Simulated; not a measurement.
Consider a 32-atom cell of (Zn,Sn)N started in the wurtzite structure, site fractions Zn 0.500, Sn 0.500, short-range order -0.17 among the nearest mixed sites of the first mixed sublattice (0 is random, a negative value favours unlike neighbours), space group P1 at the end. Its start:

```
CELL_PARAMETERS angstrom
      6.83115     0.00133     0.00003
     -3.41442     5.91387    -0.00005
      0.00005    -0.00006    11.03934
ATOMIC_POSITIONS crystal
  Sn 0.16501 0.33390 0.98944
  Sn 0.16443 0.33738 0.50677
  Sn 0.15829 0.82796 0.98659
  Sn 0.16312 0.82720 0.51202
  Zn 0.67035 0.33967 0.98428
  Zn 0.67283 0.33903 0.51142
  Zn 0.66863 0.82883 0.98986
  Zn 0.66405 0.82941 0.50960
  Sn 0.33318 0.16568 0.24856
  Zn 0.34108 0.16516 0.74710
  Zn 0.34123 0.67147 0.25331
  Zn 0.34179 0.67610 0.74735
  Sn 0.83021 0.15986 0.25296
  Sn 0.82598 0.16190 0.74622
  Sn 0.83168 0.67126 0.25161
  Zn 0.82756 0.66519 0.75029
  N  0.16768 0.33633 0.18738
  N  0.17043 0.33432 0.69273
  N  0.16930 0.83147 0.18604
  N  0.16849 0.83483 0.69561
  N  0.66782 0.33326 0.18542
  N  0.66561 0.33492 0.68956
  N  0.66459 0.83290 0.18569
  N  0.66519 0.83009 0.68829
  N  0.33323 0.16653 0.43701
  N  0.33680 0.16918 0.94131
  N  0.33146 0.66570 0.43683
  N  0.33727 0.66862 0.93803
  N  0.83232 0.16719 0.43855
  N  0.82959 0.16453 0.94126
  N  0.83362 0.66631 0.43669
  N  0.82718 0.66383 0.94021
```

The numbers are results of PBE (plane waves to 420 eV, PAW), not measurements. No spin–orbit coupling. Its k-point mesh 4×4×2, Fermi–Dirac width 0.01 eV.

Problem. Predict the alloy's volume, bond lengths and gap.

Solution. 
| Quantity | Value |
|---|---|
| volume per atom | 13.98 Å³ |
| N–Sn bonds (within 1.22 times the sum of covalent radii) | 2.102 Å on average, from 2.027 to 2.222 (32) |
| N–Zn bonds (within 1.22 times the sum of covalent radii) | 2.076 Å on average, from 1.977 to 2.240 (32) |
| PBE gap over the mesh and listed points off it | closed or nearly so |
